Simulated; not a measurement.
The parent structure is TiB2 (space group P6/mmm, No. 191; a = 2.994 Å, c = 3.160 Å).

All numbers come from LDA, spin-orbit coupling left out.

For the base:

* **Lattice parameter a**: 2.994 Å
* **c/a ratio**: 1.055

Now apply this change: cell and atoms relaxed at a pressure of 9 GPa.

### Question
Estimate the effect on the lattice parameter a and c/a ratio.

### Answer
The lattice parameter a shrinks by 0.027 Å to 2.967 Å; the c/a ratio shrinks by 0.004 (1.055 → 1.051).

Both cells are metallic and were run on the same 13×13×10 k-mesh. Load acts through the strain it causes; cell and atoms are relaxed under it. Whether these cells are dynamically stable was not tested. No other phases were tried under pressure. All final runs are without spin polarisation.
